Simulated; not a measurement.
## Hf3N4 (I-43d, No. 220): properties by level of theory

| level (code) | equilibrium lattice constant a (Å) | polycrystal shear modulus (GPa) |
|---|---|---|
| LDA | ___ | 162 |
| PBE | ___ | 117 |
| PBEsol | 6.652 | 148 |
| r²SCAN | 6.708 | 117 |

Task: Fill in the missing entries.

Result: 
- LDA, equilibrium lattice constant a (Å): 6.596
- PBE, equilibrium lattice constant a (Å): 6.734

Caveats: the relaxation could not lower the start's symmetry, so the cell can be a saddle point above a distorted one (LDA, PBE, PBEsol, r²SCAN). The program's density-functional and Hartree–Fock values are scalar-relativistic unless marked +SOC, with PAW data made under PBE.

The computed numbers hold no vibrational or temperature effects.
